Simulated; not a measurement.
ZnTe (F-43m) under hydrostatic pressure: electron conductivity mass by r2SCAN with spin-orbit coupling, rigid bands (plane waves, PAW). The unloaded cell, whose axes the loads refer to:

```cif
data_Te4Zn4
_chemical_formula_sum 'Zn4 Te4'
_space_group_name_H-M_alt 'F-43m'
_space_group_IT_number 216
_space_group_name_Hall 'F -4 2 3'
_cell_length_a 6.11474
_cell_length_b 6.11474
_cell_length_c 6.11474
_cell_angle_alpha 90.000
_cell_angle_beta 90.000
_cell_angle_gamma 90.000
loop_
_atom_site_label
_atom_site_type_symbol
_atom_site_symmetry_multiplicity
_atom_site_Wyckoff_symbol
_atom_site_fract_x
_atom_site_fract_y
_atom_site_fract_z
_atom_site_occupancy
Zn1 Zn 4 b 0.50000 0.50000 0.50000 1
Te1 Te 4 d 0.75000 0.75000 0.75000 1
```
(The calculation used a cell of 2 atoms; values per cell refer to that cell.)

```tsv
hydrostatic pressure (GPa)	volume per atom (Å³)	electron conductivity mass (mₑ)
-2	29.88	0.108
0	28.58	0.117
2	27.55	?
5	26.30	0.157
10	24.72	0.348
```

Task: Fit a straight line to ln(electron conductivity mass) against the load over the rows given, and predict the row at 2 GPa.

Result: The means are x̄ = 3.250 GPa and ȳ = -1.8196; Σ(x − x̄)(y − ȳ) = 8.293 and Σ(x − x̄)² = 86.75, so the slope is 9.56 % per GPa, and the rows given lie within 20 % of the line. At 2 GPa the line gives 0.144 mₑ; the calculation gives 0.125 mₑ, 15 % from it, so the trend bends or changes character over this range.

Masses are for dilute carriers at 300 K, harmonic means over directions unless an axis is named. Stresses and pressures are the targets of the relaxation. The structure type is held at every load. Geometry: cell and atoms relaxed with r2SCAN.
